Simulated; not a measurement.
```xyz
30
Lattice="4.9333 0.0000 0.0000 -2.4667 4.2724 0.0000 0.0000 0.0000 13.3830" Properties=species:S:1:pos:R:3 pbc="T T T"
Al     2.4667     4.2724    11.4115
Ga     2.4667     1.4241     2.4883
Ga     0.0000     2.8483     7.0163
Al     2.4667     4.2724     4.6950
Ga     2.4667     1.4241     9.2481
Al     0.0000     2.8483     0.2511
Al     2.4667     4.2724     1.9415
Ga     2.4667     1.4241     6.3910
Al     0.0000     2.8483    10.9198
Al     2.4667     4.2724     8.7036
Ga     2.4667     1.4241    13.0710
Ga     0.0000     2.8483     4.1613
O     -1.5288     2.8975     5.5556
O      3.4541    -0.0525    10.0776
O      0.9028     1.4281     1.0940
O      0.8070     4.1476     5.5556
O      0.6941     1.3072    10.0776
O      3.2520     2.7765     1.0940
O      3.9934     1.3712     7.8486
O      1.4784     2.8952    12.2502
O     -1.0183     4.2770     3.3226
O      1.7492     2.7728     7.8486
O     -0.7798     4.1051    12.2502
O      4.2052     1.2520     3.3226
O      1.6574     0.1284     7.8486
O     -0.6986     1.5445    12.2502
O      1.7465     3.0158     3.3226
O      0.7218     1.4997     5.5556
O      3.2517     3.0176    10.0776
O      3.2452     0.0678     1.0940
```

The mixing enthalpy is taken against the end members in the corundum type (which need not be the stable form of Ga2O3), relaxed in the same cell and mesh.

All values below come from PBE (plane waves to 420 eV, PAW). Spin–orbit coupling is left out; PBE gaps are too small against experiment. Its k-point mesh 5×5×2, Fermi–Dirac width 0.01 eV.

Question: Give the composition and order of this alloy cell, and its volume, bond lengths, mixing enthalpy and gap.

Answer: A 30-atom cell of (Al,Ga)2O3 started in the corundum structure, site fractions Al 0.500, Ga 0.500, short-range order 0.00 in the first shell of the mixed sites (0 is random, a negative value favours unlike neighbours), space group P3 at the end, an ordered arrangement that its symmetry holds.
```
Property                                                                                               Result
----------------------------------------------------------  -------------------------------------------------
volume per atom                                                                                       9.40 Å³
Al–O bonds                                                       1.943 Å on average, from 1.869 to 2.026 (36)
Ga–O bonds                                                       2.020 Å on average, from 1.936 to 2.115 (36)
mixing enthalpy per site of the mixed sublattice                                                       26 meV
departure of the mean lattice parameter from Vegard's line  under 0.15 %, inside the noise of the relaxations
PBE gap over the mesh and listed points off it                                                        3.79 eV
```
